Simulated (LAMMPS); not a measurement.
LAMMPS 22 Jul 2025, classical MD, Born-Mayer-Huggins in the Tosi-Fumi form: NaCl, 2744 atoms.

```
Item                                                                                             Value
-----------------------------------------------  -----------------------------------------------------
task                                                                                           MD, nve
potential                                                     Born-Mayer-Huggins in the Tosi-Fumi form
copies of the repeat unit                                                                        7×7×7
shape (slab and sphere leave vacuum in the box)                                                   bulk
steps                                                                                              200
timestep                                                                                          2 fs
neighbor skin                                                                                      2 Å
neigh_modify                                                                 every 1 delay 0 check yes
thermo                                                                                              50
kspace_style                                                                                      pppm
pair cutoff                                                                                       10 Å
newton                                                                                    on (default)
atom_modify sort (bins of 2 Å where set)                                                1000 (default)
comm_style                                                                             brick (default)
box                                                                               39.5 × 39.5 × 39.5 Å
start                                            generated rock salt lattice, warmed in an untimed run
```

All runs start from one configuration, warmed at this fixed volume for 1000 steps under a thermostat at 100 K. The reference run has a mean temperature of 102 K and a mean pressure of 0.0 GPa.

The reference run has kspace_accuracy = 1e-08, kspace_modify order 7; it is not itself proven converged. Single runs; times are not shown.

Measured:

```tsv
setting	k-space grid	energy against the reference	difference in forces on 48 atoms (largest component)
the reference	80×80×80	—	—
kspace_accuracy = 1e-06, kspace_modify order 5 diff ik (default)	64×64×64	+0.0022 meV/atom	0.013 meV/Å
kspace_accuracy = 1e-05, kspace_modify order 5 diff ik (default)	40×40×40	+0.010 meV/atom	0.080 meV/Å
kspace_accuracy = 0.0001, kspace_modify order 5 diff ik (default)	24×24×24	−0.028 meV/atom	0.68 meV/Å
kspace_accuracy = 0.01, kspace_modify order 5 diff ik (default)	9×9×9	−27 meV/atom	33 meV/Å
kspace_accuracy = 0.1, kspace_modify order 5 diff ik (default)	3×3×3	−900 meV/atom	270 meV/Å
```

Task: Estimate the difference from the reference for kspace_accuracy = 0.001, kspace_modify order 5 diff ik (default).

Result: k-space grid: 15×15×15; energy against the reference: −1.6 meV/atom; difference in forces on 48 atoms (largest component): 4.7 meV/Å. Total energies are compared; such shifts often cancel in part in energy differences. Energies and forces are those of the first step; by LAMMPS's own estimate the reference reaches a relative force accuracy of 1e-07.
